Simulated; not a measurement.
An H-capped Sn nanowire along [100], 9 atoms a period besides the caps, off equilibrium:

```
CELL_PARAMETERS angstrom
     20.00000     0.00000     0.00000
      0.00000    20.00000     0.00000
      0.00000     0.00000     6.65000
ATOMIC_POSITIONS crystal
  Sn 0.33375 0.50000 0.50000
  Sn 0.41688 0.41688 0.25000
  Sn 0.41688 0.58313 0.75000
  Sn 0.50000 0.33375 0.50000
  Sn 0.50000 0.50000 0.00000
  Sn 0.50000 0.66625 0.50000
  Sn 0.58313 0.41688 0.75000
  Sn 0.58313 0.58313 0.25000
  Sn 0.66625 0.50000 0.50000
  H  0.28381 0.54994 0.34980
  H  0.28381 0.45006 0.65020
  H  0.36693 0.36693 0.09980
  H  0.36693 0.63307 0.90020
  H  0.54994 0.28381 0.34980
  H  0.45006 0.28381 0.65020
  H  0.54994 0.71619 0.65020
  H  0.45006 0.71619 0.34980
  H  0.63307 0.36693 0.90020
  H  0.63307 0.63307 0.09980
  H  0.71619 0.54994 0.65020
  H  0.71619 0.45006 0.34980
```

All values below come from PBE (plane waves to 420 eV, PAW). Mesh 1×1×6. No spin polarisation. Periodic along z alone, with about 11 Å of vacuum beside it. An idealised model, cut from the bulk lattice. Values not marked SOC lack spin–orbit coupling. Fermi–Dirac width 0.02 eV.

What forces act on the atoms (eV/Å, in the order given)?


```
atom      Fx      Fy      Fz
----  ------  ------  ------
Sn1    0.409   0.000   0.000
Sn2    0.207   0.207   0.320
Sn3    0.207  -0.207  -0.320
Sn4    0.000   0.409   0.000
Sn5    0.000   0.000   0.000
Sn6    0.000  -0.409   0.000
Sn7   -0.207   0.207  -0.320
Sn8   -0.207  -0.207   0.320
Sn9   -0.409   0.000   0.000
H10   -0.059  -0.017   0.013
H11   -0.059   0.017  -0.013
H12   -0.054  -0.054  -0.076
H13   -0.054   0.054   0.076
H14   -0.017  -0.059   0.013
H15    0.017  -0.059  -0.013
H16   -0.017   0.059  -0.013
H17    0.017   0.059   0.013
H18    0.054  -0.054   0.076
H19    0.054   0.054  -0.076
H20    0.059  -0.017  -0.013
H21    0.059   0.017   0.013
```
